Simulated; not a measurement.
A computed series for Ta: response to strain

Consider Ta in the bcc (W type) structure (space group Im-3m, No. 229; a = 3.320 Å; relaxed with 0.1 eV smearing). Axes: x, y, z lie along the cube axes.

Strains are applied to the cell and any free atomic positions relax; under biaxial strain the out-of-plane vector relaxes too.

The values are results of Kohn–Sham DFT with the PBE functional, run with PAW and 420 eV plane waves, no spin-orbit coupling, not measurements.

Candidates:
(a) biaxial strain +2.50 %, plane normal [001], relaxed out of plane
(b) biaxial strain +1.50 %, plane normal [001], relaxed out of plane
(c) biaxial strain −2.00 %, plane normal [001], relaxed out of plane

### Question
Order them by out-of-plane strain, lowest first.

### Answer
(a) biaxial strain +2.50 %, plane normal [001], relaxed out of plane (-3.02 %), (b) biaxial strain +1.50 %, plane normal [001], relaxed out of plane (-1.80 %), (c) biaxial strain −2.00 %, plane normal [001], relaxed out of plane (+2.53 %)

No phonon test of stability was made. The final runs are not spin-polarised.
